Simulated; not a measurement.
Step 2 of the relaxation of Ga vacancy in wurtzite GaN, charge −2: positions (Å) and forces (eV/Å). Calculation: PBE, PAW (plane waves to 420 eV). Γ-point k-points, spin-polarised from a moment of 1 μB. The relaxation began from the geometry relaxed at the charge before, with small random moves.

```
191
Lattice="12.8739 0.0000 0.0000 0.0000 11.1491 0.0000 0.0000 0.0000 15.7293" Properties=species:S:1:pos:R:3:forces:R:3 pbc="T T T"
Ga     0.0126     3.7035     2.6552   -0.1326    0.0294    0.0842
Ga     1.5970     0.9282     2.6420    0.0530   -0.0302    0.1975
Ga     1.5840     4.6377     5.2245    0.2211   -0.0447    0.3064
N     -0.0074     1.8553     1.9698    0.1730    0.0313   -0.1536
N      0.0160     3.9024     4.5345   -0.3574   -0.0267   -0.0657
N      1.7629     0.8406     4.5389   -0.1245   -0.1905   -0.2753
N      1.6175     4.6381     1.9518    0.0884    0.0389    0.0521
Ga     0.0028     1.8586    10.4061    0.0092    0.0241    0.1202
Ga    -0.0044     3.6800     7.8354    0.1312    0.1655   -0.0249
Ga     1.5986     0.9462     7.8279   -0.1902   -0.1505    0.1926
Ga     1.6071     4.6490    10.4803   -0.0104    0.0149    0.0519
N      0.0085     1.8552     7.4519   -0.2160   -0.1292   -0.0852
N     -0.0014     3.7494     9.8571    0.0525   -0.0308    0.0105
N      1.6400     0.9144     9.8616   -0.0130    0.0032   -0.0888
N      1.6281     4.6547     7.2287   -0.3123   -0.0427   -0.2451
Ga    -0.0026     1.8574    15.7304    0.0276    0.0200    0.0361
Ga     0.0037     3.7051    13.0959   -0.0364    0.0276   -0.0763
Ga     1.6037     0.9292    13.0960    0.0073    0.0253   -0.0537
Ga     1.6121     4.6453    15.7288   -0.0255   -0.0111   -0.0967
N      0.0015     1.8566    12.4374    0.0169   -0.0038   -0.0812
N     -0.0001     3.7166    15.0679    0.0325   -0.0142    0.0717
N      1.6094     0.9259    15.0707    0.0154    0.0604    0.0604
N      1.6164     4.6466    12.4651   -0.0135   -0.0062   -0.0451
Ga    -0.0004     7.4345     5.2296   -0.0313   -0.2129    0.0626
Ga    -0.0022     9.2860     2.6278    0.0200   -0.0411   -0.1722
Ga     1.6077     6.4844     2.6361    0.0394    0.0300   -0.0879
Ga     1.6183    10.2412     5.2421   -0.2293   -0.0838   -0.0935
N      0.0032     7.4168     1.9724   -0.0107    0.0484    0.0556
N     -0.0045     9.2655     4.5854    0.1513    0.4213    0.1830
N      1.6314     6.5229     4.6001   -0.0522    0.0876   -0.0102
N      1.6078    10.2040     1.9545   -0.0638    0.0746    0.0580
Ga     0.0028     7.4404    10.4744   -0.0224   -0.0264    0.0734
Ga     0.0003     9.2960     7.8485    0.0762   -0.0198    0.1367
Ga     1.6086     6.4941     7.8551    0.0228    0.1032    0.0351
Ga     1.6161    10.2249    10.4878   -0.0395   -0.0324   -0.0381
N      0.0014     7.4346     7.2149   -0.0150   -0.0572   -0.0043
N      0.0007     9.2930     9.8414    0.0288    0.0486   -0.0611
N      1.6127     6.5119     9.8417    0.0112   -0.0233   -0.0505
N      1.6233    10.2059     7.2254   -0.2063    0.1442   -0.1587
Ga    -0.0008     7.4298    15.7360    0.0562    0.0324   -0.0448
Ga     0.0018     9.2860    13.1081   -0.0001   -0.0338   -0.0588
Ga     1.6120     6.5006    13.1062   -0.0239    0.0056   -0.0387
Ga     1.6064    10.2213    15.7291    0.0295   -0.0613   -0.0799
N      0.0023     7.4278    12.4581    0.0113    0.0240   -0.0452
N      0.0005     9.2850    15.0714    0.0236   -0.0034    0.0833
N      1.6126     6.5068    15.0740   -0.0150   -0.0174    0.0804
N      1.6113    10.2128    12.4659    0.0235   -0.0084    0.0160
Ga     3.1744     1.8513     5.2417    0.1799    0.2923    0.0197
Ga     3.2161     3.7105     2.6248    0.0119    0.0539   -0.0573
Ga     4.8125     0.9364     2.6319    0.1181   -0.0262   -0.0601
Ga     4.8213     4.6391     5.2374    0.1132    0.1054    0.0473
N      3.2239     1.8642     1.9531   -0.0760   -0.0087    0.0595
N      3.2326     3.7363     4.5917   -0.1796   -0.2998    0.0322
N      4.8468     0.9378     4.5985   -0.1365   -0.0311    0.0133
N      4.8325     4.6491     1.9684   -0.0157   -0.0405    0.0510
Ga     3.2196     1.8559    10.4855    0.0155    0.0207    0.0280
Ga     3.2027     3.7177     7.8497    0.1891   -0.0838    0.1586
Ga     4.8234     0.9338     7.8558   -0.0093    0.0024    0.0429
Ga     4.8267     4.6444    10.4821    0.0039   -0.0017   -0.0176
N      3.2166     1.8585     7.2257    0.2409    0.0906   -0.1422
N      3.2219     3.7186     9.8444   -0.0153   -0.0235   -0.0766
N      4.8344     0.9297     9.8422   -0.0070    0.0124   -0.0699
N      4.8326     4.6430     7.2158   -0.0400    0.0078    0.0237
Ga     3.2203     1.8619    15.7273   -0.0302   -0.0461   -0.0887
Ga     3.2223     3.7163    13.1031   -0.0178   -0.0261    0.0066
Ga     4.8297     0.9302    13.1091    0.0114   -0.0669   -0.0234
Ga     4.8301     4.6422    15.7309   -0.0150    0.0490   -0.0381
N      3.2285     1.8578    12.4682   -0.0597    0.0165   -0.0367
N      3.2243     3.7180    15.0722   -0.0038    0.0102    0.0282
N      4.8324     0.9263    15.0778    0.0024    0.0246    0.0614
N      4.8305     4.6443    12.4576    0.0558    0.0552    0.0404
Ga     3.2247     7.4325     5.2384    0.0835   -0.0557    0.1056
Ga     3.2081     9.2939     2.6296    0.0570   -0.0538   -0.0464
Ga     4.8266     6.5033     2.6230    0.0353    0.0059    0.0082
Ga     4.8221    10.2263     5.2289    0.0682    0.0277    0.0914
N      3.2225     7.4278     1.9735   -0.0721    0.0310    0.0035
N      3.2418     9.2670     4.5950   -0.0909    0.0724    0.0224
N      4.8401     6.4996     4.5950   -0.0283   -0.0084    0.0139
N      4.8268    10.2220     1.9736   -0.0199    0.0209    0.0624
Ga     3.2196     7.4346    10.4798    0.0152    0.0181   -0.0127
Ga     3.2075     9.2953     7.8546    0.2189   -0.1094    0.1258
Ga     4.8267     6.5003     7.8574    0.0211    0.0073    0.0202
Ga     4.8278    10.2228    10.4764    0.0140   -0.0208    0.0300
N      3.2259     7.4339     7.2242   -0.0320   -0.0231   -0.0691
N      3.2241     9.2892     9.8403   -0.0010   -0.0193   -0.0228
N      4.8311     6.5016     9.8390   -0.0045    0.0117   -0.0134
N      4.8267    10.2225     7.2186    0.0281    0.0013   -0.0882
Ga     3.2192     7.4319    15.7337   -0.0123    0.0178   -0.0005
Ga     3.2212     9.2884    13.1087    0.0024    0.0122   -0.0402
Ga     4.8297     6.5042    13.1085   -0.0140   -0.0354   -0.0624
Ga     4.8263    10.2209    15.7361    0.0483    0.0241   -0.0540
N      3.2211     7.4313    12.4570    0.0316    0.0028    0.0303
N      3.2276     9.2894    15.0783   -0.0875   -0.0068    0.0408
N      4.8310     6.5050    15.0782    0.0057   -0.0391    0.0528
N      4.8319    10.2179    12.4570   -0.0388    0.0356    0.0004
Ga     6.4357     1.8560     5.2397    0.0105    0.1362    0.0689
Ga     6.4367     3.7159     2.6233    0.0153   -0.0020   -0.0107
Ga     8.0598     0.9370     2.6302   -0.0443   -0.0392   -0.0526
Ga     8.0474     4.6418     5.2398    0.0997   -0.0605   -0.0068
N      6.4395     1.8605     1.9705   -0.0499   -0.0345    0.0706
N      6.4362     3.7193     4.5959    0.0313   -0.0423    0.0028
N      8.0231     0.9403     4.5945    0.1482    0.0103    0.0370
N      8.0445     4.6481     1.9731    0.0074   -0.0088    0.0235
Ga     6.4389     1.8564    10.4795    0.0123    0.0252    0.0303
Ga     6.4387     3.7153     7.8557   -0.0138    0.0094    0.0826
Ga     8.0580     0.9382     7.8535   -0.1470   -0.1260    0.0593
Ga     8.0519     4.6422    10.4807   -0.0610    0.0413    0.0455
N      6.4385     1.8606     7.2207   -0.0264   -0.0115   -0.0222
N      6.4372     3.7181     9.8420    0.0257   -0.0309   -0.0594
N      8.0438     0.9283     9.8371   -0.0073    0.0350   -0.0043
N      8.0478     4.6468     7.2211    0.0068   -0.0452   -0.0491
Ga     6.4413     1.8599    15.7350   -0.0457   -0.0548   -0.0389
Ga     6.4411     3.7158    13.1064   -0.0428   -0.0425   -0.0186
Ga     8.0464     0.9273    13.1057    0.0286   -0.0207    0.0109
Ga     8.0517     4.6463    15.7330   -0.0416   -0.0150   -0.0318
N      6.4387     1.8548    12.4611    0.0028    0.0650   -0.0409
N      6.4391     3.7139    15.0794    0.0309    0.0456    0.0151
N      8.0426     0.9253    15.0783    0.0622    0.0604    0.0072
N      8.0455     4.6449    12.4625    0.0009    0.0483   -0.0540
Ga     6.4411     7.4341     5.2377   -0.0315   -0.0024    0.0143
Ga     6.4406     9.2981     2.6219   -0.0305   -0.0377    0.0122
Ga     8.0483     6.5060     2.6252    0.0138   -0.0111   -0.0438
Ga     8.0566    10.2332     5.2248   -0.0264   -0.0349    0.0970
N      6.4380     7.4355     1.9715   -0.0028    0.0160    0.0344
N      6.4389     9.2894     4.5946   -0.0052    0.0532    0.0121
N      8.0375     6.4953     4.5942    0.0637    0.0020    0.0383
N      8.0481    10.2217     1.9730    0.0569    0.0445    0.0366
Ga     6.4374     7.4334    10.4797    0.0308    0.0074   -0.0013
Ga     6.4419     9.2962     7.8499   -0.0580   -0.0194    0.0591
Ga     8.0499     6.5014     7.8582   -0.0118    0.0288    0.0377
Ga     8.0501    10.2228    10.4744   -0.0292   -0.0203    0.0302
N      6.4382     7.4333     7.2162    0.0126   -0.0004    0.0007
N      6.4381     9.2912     9.8344    0.0102   -0.0158   -0.0147
N      8.0468     6.5011     9.8389   -0.0027    0.0276    0.0054
N      8.0477    10.2228     7.2162    0.0480    0.0349   -0.0939
Ga     6.4389     7.4364    15.7319    0.0145   -0.0298   -0.0364
Ga     6.4372     9.2915    13.1028    0.0368    0.0122    0.0411
Ga     8.0479     6.5040    13.1093    0.0152   -0.0213   -0.0692
Ga     8.0482    10.2240    15.7338    0.0150   -0.0428   -0.0202
N      6.4391     7.4337    12.4598   -0.0089   -0.0158   -0.0213
N      6.4394     9.2910    15.0814   -0.0223    0.0190   -0.0144
N      8.0465     6.5017    15.0771    0.0152    0.0414    0.0865
N      8.0472    10.2187    12.4548   -0.0061   -0.0012    0.0067
Ga     9.6987     1.8666     5.2335   -0.0739   -0.2136    0.1389
Ga     9.6624     3.7109     2.6158    0.0055    0.0199    0.0127
Ga    11.2779     0.9423     2.6463   -0.1249   -0.2590    0.0896
Ga    11.2804     4.6297     5.2177    0.2925   -0.0719    0.2700
N      9.6547     1.8620     1.9518   -0.0134    0.0396    0.0410
N      9.6613     3.7118     4.5922   -0.2230    0.1662   -0.0709
N     11.0949     0.8167     4.5263   -0.0165    0.5036   -0.2495
N     11.2590     4.6435     1.9553    0.0320   -0.0798    0.0401
Ga     9.6590     1.8525    10.4839   -0.0408    0.0363    0.0483
Ga     9.6639     3.7051     7.8617    0.0667    0.1125    0.0025
Ga    11.2891     0.9221     7.8373    0.0949    0.3995    0.0537
Ga    11.2742     4.6517    10.4825   -0.0887    0.0035    0.0302
N      9.6410     1.8597     7.2254    0.2680   -0.0176   -0.1695
N      9.6524     3.7168     9.8473    0.0908   -0.0207   -0.0400
N     11.2394     0.9136     9.8623    0.0202    0.0074   -0.0853
N     11.2642     4.6504     7.2270   -0.0913   -0.0850   -0.2254
Ga     9.6605     1.8602    15.7271   -0.0360   -0.0406   -0.0933
Ga     9.6573     3.7183    13.1031   -0.0034   -0.0592    0.0305
Ga    11.2740     0.9305    13.0947   -0.0139   -0.0103   -0.0667
Ga    11.2663     4.6446    15.7298    0.0228    0.0226   -0.0621
N      9.6515     1.8575    12.4656    0.0080    0.0332   -0.0109
N      9.6546     3.7185    15.0766   -0.0013   -0.0078   -0.0317
N     11.2650     0.9258    15.0668   -0.0027    0.0350    0.0595
N     11.2601     4.6490    12.4639    0.0559   -0.0232   -0.0084
Ga     9.6566     7.4327     5.2389   -0.1442   -0.0131    0.0524
Ga     9.6713     9.2984     2.6335   -0.0616   -0.0597   -0.0823
Ga    11.2684     6.4849     2.6289   -0.0491    0.0735    0.0012
Ga    11.2817    10.2669     5.2250   -0.0484   -0.6691    0.2394
N      9.6536     7.4312     1.9685    0.0530    0.0172    0.0977
N      9.6309     9.2623     4.5942    0.2030    0.1592    0.0921
N     11.2409     6.5193     4.5987    0.1166    0.0098   -0.0489
N     11.2710    10.2065     1.9488    0.0272    0.1103    0.0989
Ga     9.6600     7.4372    10.4784   -0.0743    0.0014    0.0169
Ga     9.6675     9.2949     7.8478   -0.0960   -0.0504    0.0959
Ga    11.2678     6.4913     7.8544    0.0053    0.0851    0.0271
Ga    11.2629    10.2250    10.4857    0.0126   -0.0664    0.0175
N      9.6529     7.4307     7.2203    0.0290    0.0170   -0.0100
N      9.6530     9.2905     9.8376    0.0184   -0.0198   -0.0583
N     11.2615     6.5131     9.8412    0.0504   -0.0320   -0.0522
N     11.2673    10.2183     7.2263   -0.0134   -0.1490   -0.2915
Ga     9.6605     7.4340    15.7367   -0.0432    0.0165   -0.0784
Ga     9.6564     9.2876    13.1067    0.0001    0.0380   -0.0222
Ga    11.2675     6.5029    13.1031   -0.0075    0.0021    0.0394
Ga    11.2672    10.2197    15.7254   -0.0036   -0.0257   -0.0405
N      9.6550     7.4329    12.4589   -0.0086   -0.0293   -0.0197
N      9.6516     9.2902    15.0753    0.0035   -0.0115    0.0503
N     11.2662     6.5080    15.0784   -0.0200   -0.0497   -0.0197
N     11.2667    10.2116    12.4651   -0.0208    0.0153   -0.0021
```

The cell's energy here lies 0.093 eV above the relaxed end, reached after 5 steps.
